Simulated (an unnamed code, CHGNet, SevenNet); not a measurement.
HfGeSe (P4/nmm, No. 129, 6 atoms in the cell; start mp-7917): properties by level of theory

```tsv
level (code)	lattice parameter a (Å)	lattice parameter c (Å)
CHGNet 0.3.0	(withheld)	9.864
CHGNet-r²SCAN	(withheld)	9.685
SevenNet-0	(withheld)	8.278
LDA (unnamed code)	(withheld)	8.074
PBEsol (unnamed code)	3.673	8.143
r²SCAN (unnamed code)	(withheld)	8.227
```

### Question
What belongs in the gaps?

### Answer

- CHGNet 0.3.0, lattice parameter a (Å): 3.623
- CHGNet-r²SCAN, lattice parameter a (Å): 3.580
- SevenNet-0, lattice parameter a (Å): 3.721
- LDA (unnamed code), lattice parameter a (Å): 3.642
- r²SCAN (unnamed code), lattice parameter a (Å): 3.706

Caveats: the cell has another shape than the first-principles one, perhaps another minimum in the same group (CHGNet 0.3.0, CHGNet-r²SCAN); the relaxation could not lower the start's symmetry, so the cell can be a saddle point above a distorted one (CHGNet 0.3.0, CHGNet-r²SCAN, SevenNet-0, LDA, PBEsol, r²SCAN). The unnamed code's density-functional and Hartree–Fock values are scalar-relativistic unless marked +SOC, with PAW data made under PBE.

Computed values are for the static lattice.

A start named mp-… is a Materials Project structure, which need not be a measured phase.
